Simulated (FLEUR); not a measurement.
A self-consistent single point of KCl (Fm-3m, 2 atoms in the cell) with FLEUR.

Method of the run: LDA (Perdew-Zunger), all-electron FLAPW (FLEUR), scalar-relativistic valence.

```xyz
2
Lattice="0.0000 3.1419 3.1419 3.1419 0.0000 3.1419 3.1419 3.1419 0.0000" Properties=species:S:1:pos:R:3 pbc="T T T"
K      0.0000     0.0000     0.0000
Cl     3.1419     3.1419     3.1419
```

Reference input (self-consistent single point, DFT, PBEsol, all-electron FLAPW (FLEUR), scalar-relativistic valence): Kmax = 3.8 1/bohr; GmaxXC = 13.3 1/bohr; xcFunctional = PBEs; jspins = 1; l_soc = F; mode = hist; fermiSmearingEnergy = 0.00036749 Htr; mesh (inpgen div1-3) = 5 5 5; inpgen gamma flag = false; Gmax = 13.3 1/bohr; numbands = 0; maxIterBroyd = 25. This run's input differs from it in these lines:

```diff
@@ -14,3 +14,3 @@
 &comp jspins=1 /
-&exco xctyp='PBEs' /
+&exco xctyp='pz' /
 &kpt div1=5 div2=5 div3=5 /
@@ -27,3 +27,3 @@
       <coreElectrons ctail="T" frcor="F" kcrel="0" coretail_lmax="0"/>
-      <xcFunctional name="PBEs" relativisticCorrections="F"/>
+      <xcFunctional name="pz" relativisticCorrections="F"/>
       <magnetism jspins="1"/>
```

Output (repeated stretches shortened):

```
 Iteration:     1   Distance:       4.22372414 me/bohr^3
 Iteration:     2   Distance:       3.71819364 me/bohr^3
 Iteration:     3   Distance:       1.52143928 me/bohr^3
 Iteration:     4   Distance:       1.00533795 me/bohr^3
 Iteration:     5   Distance:       0.36981048 me/bohr^3
   [... 4 lines left out ...]
 Iteration:    10   Distance:       0.00041005 me/bohr^3
 Iteration:    11   Distance:       0.00053411 me/bohr^3
 Iteration:    12   Distance:       0.00002563 me/bohr^3
 Iteration:    13   Distance:       0.00000275 me/bohr^3
 Run finished successfully
 Stop message:
   Structural relaxation: Done

[file out, last iteration]
             iter=     14
[...]
          total density-effective poten   -1.6743458972E+03
          total charge density-energy d   -5.8768231919E+01
 Updated energy parameters for spin:           1
[...]
 fermi energy and band-weighting factors:

[...]
FERMIE:
          first approx. to ef    (T=0)  :  -0.031147 htr   (energy of the highest occ. eigenvalue)
          number of occ. states  (T=0)  :         80
          first approx. to seigv (T=0)  :  -5.782385 htr
          sum of weights of occ. states :   8.000000
          sum of semicore charge        :   0.000000 e
FERHIS:  Fermi-Energy by histogram:
          bandgap                     :   0.180109 htr
   [... lines left out ...]
          charge neutrality (T=0)     :   0.000000    (zero if the highest occ. eigenvalue is "entirely" occupied)
 Direct bandgap for spin            1 :   0.18010914109744888       Htr
 ---->    free energy=                     -1060.9467537590 htr
   [... lines left out ...]
      extrapolation for T->0
 ---->    total electron energy=           -1060.9467537590 htr
 ***** TOTAL FORCES ON ATOMS *****
 TOTAL FORCE FOR ATOM TYPE=  1  X=  0.000   Y=  0.000   Z=  0.000
                       FX_TOT= 0.000000 FY_TOT= 0.000000 FZ_TOT= 0.000000
 TOTAL FORCE FOR ATOM TYPE=  2  X=  5.937   Y=  5.937   Z=  5.937
                       FX_TOT= 0.000000 FY_TOT= 0.000000 FZ_TOT= 0.000000
 Structural relaxation: Done
```

The run converged in 13 iterations. FLEUR gives forces in its relaxation mode, with a further iteration, so its stop message speaks of a relaxation. Against the reference run the gap on the mesh goes from 5.195 to 4.901 eV.

The starting cell comes from a database of computed structures (which also holds hypothetical and non-ambient phases and stackings), without a prior relaxation at this level. Values depend on the basis (sphere radii, cutoffs, local orbitals), which need not be converged.
